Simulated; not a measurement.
# CdTe under a change: x(Pd) = 0.75, 8 atoms, P-43m

Take CdTe in the zinc blende structure (space group F-43m, No. 216; a = 6.618 Å) as the base.

The other end (x = 1) is PdTe in the zinc blende structure (space group F-43m, No. 216; a hypothetical phase, not in the database extracts checked): 27.64 Å³/atom, gap zero; this end may not be an ambient phase.

The change: a fraction x = 0.75 of the Cd sites is given to Pd, ordered in a cell of 8 atoms (starting symmetry P-43m) and fully relaxed.

Level of theory: DFT with PBE, PAW potentials and a 420 eV plane-wave cutoff, no SOC. Γ-centred 8×8×8 mesh, Fermi–Dirac width 0.05 eV, for the changed cell.

| quantity | base | changed | shift |
|---|---|---|---|
| volume per atom | 36.23 Å³ | 29.68 Å³ | -6.556 Å³ |
| density | 5.50 g/cm³ | 6.59 g/cm³ | +1.09 g/cm³ |
| band gap | 0.59 eV | zero | – |
| mixing energy (to 0.01 eV only: unlike meshes or grids) (against an end that may be hypothetical) | – | +0.05 eV/atom | – |
| mean first-shell distances | – | Cd–Te 2.875 Å (end compound 2.866 Å), Pd–Te 2.623 Å (end compound 2.619 Å) | – |

Final structure:

```xyz
8
Lattice="6.1920 0.0000 0.0000 0.0000 6.1920 0.0000 0.0000 0.0000 6.1920" Properties=species:S:1:pos:R:3 pbc="T T T"
Te     1.6599     4.5321     1.6599
Te     4.5321     4.5321     4.5321
Te     1.6599     1.6599     4.5321
Te     4.5321     1.6599     1.6599
Pd     3.0960     0.0000     3.0960
Cd     0.0000     0.0000     0.0000
Pd     3.0960     3.0960     0.0000
Pd     0.0000     3.0960     3.0960
```

Cost of the whole job for the changed cell (relaxation, final SCF and bands): very roughly 6 core-minutes.

Each cell is one ordered arrangement of few atoms, which overstates ordering effects compared with a random alloy. With Te present, leaving out spin-orbit coupling can change the band edges. Whether these cells are dynamically stable was not tested. The final runs are not spin-polarised. CdPd3Te4 and PdTe have a high density of states at the Fermi level and may be magnetic at this level.
